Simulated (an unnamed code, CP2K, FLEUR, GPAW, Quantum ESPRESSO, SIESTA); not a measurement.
## Code comparison for LiBeSb (P6_3mc, 6 atoms in the cell)

Self-consistent single point.

```xyz
6
Lattice="4.1724 0.0000 0.0000 -2.0862 3.6134 0.0000 0.0000 0.0000 6.7808" Properties=species:S:1:pos:R:3 pbc="T T T"
Li     0.0000     0.0000     4.4251
Li     0.0000     0.0000     1.0347
Be     2.0862     1.2045     3.4394
Be     0.0000     2.4090     0.0490
Sb     2.0862     1.2045     6.0361
Sb     0.0000     2.4090     2.6457
```

All programs got the same cell, k-point mesh and kind of occupations (in the unnamed code's words: kpoints.mp_grid.grid = 9 9 5; scf.occupations.method = fermi_dirac; scf.occupations.width = 0.0037 Ry); potentials, basis and cutoffs are each program's usual ones.

```
code                                                                                                                                 model  pressure (GPa)  largest force (eV/Å)  gap on the mesh (eV)  k-points           cutoff
----------------  ------------------------------------------------------------------------------------------------------------------------  --------------  --------------------  --------------------  --------  ---------------
Quantum ESPRESSO                                                                       LDA (PZ), GBRV 1.5 ultrasoft (LDA) pseudopotentials           -3.78                 0.011                 0.977        36            40 Ry
FLEUR                                                         LDA (Perdew-Zunger), all-electron FLAPW (FLEUR), scalar-relativistic valence               –                     –                 0.967        36  Kmax 3.9 1/bohr
unnamed                                                                                                LDA (PW92), PAW files made with PBE           -3.73                 0.009                 0.969        36          30.9 Ry
GPAW                                                                         LDA (Perdew-Wang 92), GPAW PAW datasets LDA (gpaw-data 1.0.1)           -3.52                 0.012                 0.983        36           850 eV
SIESTA            LDA PW92, numerical atomic orbitals DZP, PseudoDojo LDA standard norm-conserving potentials (rewritten from UPF to PSML)           -5.43                 0.023                 1.048       203      grid 350 Ry
CP2K                                                  LDA (Pade form), GPW, DZVP-MOLOPT-SR-GTH basis, GTH-PADE potentials (GTH_POTENTIALS)           -3.07                 0.028                 1.022       203      grid 600 Ry
```

A dash marks a value that a program does not give, or that is left out as unsure.

Gaps are read on the mesh.

The spread over the programs that give each value: pressure within 2.36 GPa; largest force within 0.019 eV/Å; gap on the mesh within 0.081 eV.

The starting cell comes from a database of computed structures (which also holds hypothetical and non-ambient phases and stackings), without a prior relaxation at this level. On the unnamed code's run: Spin-orbit coupling is off. In the base run, with a pressure of about -4 GPa the cell is away from its equilibrium volume at this level.

Task: Why do the programs differ, and what cannot be compared?

Result: Differences of this kind can come from the potentials, where these differ, and from what each basis and cutoff leave unconverged. The valence holds different numbers of electrons (Quantum ESPRESSO 44, FLEUR 36, the unnamed code 40, GPAW 36, SIESTA 44, CP2K 24). The zero of total energies and Fermi levels follows the potentials and each program's conventions, so they are not compared here. SIESTA and CP2K use small atom-centred bases, whose incompleteness enters pressures, forces and empty levels differently from a plane-wave cutoff. FLEUR treats all electrons, but the usual bases taken here (sphere radii, linearisation, local orbitals, empty states) were not tested for convergence, so the values are no reference for the others. The unnamed code's pressure is given at a fixed set of plane waves, as the other plane-wave codes print theirs. The unnamed code's smearing width was typed in Ry to four decimals, so it matches the others to a few per cent. The same LDA comes in different parametrisations, which differ slightly. The programs reduce the same mesh by symmetry to different extents, which changes the work and not the result.

Left out of this page: ABINIT (with a known weakness of the program).

Keys are those of the unnamed code.
